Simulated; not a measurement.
A structure of GaN-ML on GaN-ML on GaN-ML (facing Ga atop Ga, which symmetry holds and which is mostly a maximum against sliding; GaN-ML a predicted or substrate-bound sheet, here free) off equilibrium:

```xyz
6
Lattice="3.2070 0.0000 0.0000 -1.6035 2.7774 0.0000 0.0000 0.0000 24.7000" Properties=species:S:1:pos:R:3 pbc="T T T"
Ga     0.0000     1.8516     9.0000
N      1.6035     0.9258     9.0000
Ga     0.0000     1.8516    12.3500
N      0.0000     0.0000    12.3500
Ga     0.0000     1.8516    15.7000
N      1.6035     0.9258    15.7000
```

Method: PBE+D3(BJ) (plane waves to 420 eV, PAW). Spin–orbit coupling is left out. Its k-point mesh 12×12×1, Fermi–Dirac width 0.01 eV. A dipole correction is on.

### Question
What forces act on the atoms (eV/Å, in the order given)?

### Answer
| atom | Fx | Fy | Fz |
|---|---|---|---|
| Ga1 | 0.000 | 0.000 | -0.001 |
| N2 | 0.000 | 0.000 | -0.087 |
| Ga3 | 0.000 | 0.000 | 0.000 |
| N4 | 0.000 | 0.000 | 0.000 |
| Ga5 | 0.000 | 0.000 | 0.001 |
| N6 | 0.000 | 0.000 | 0.087 |
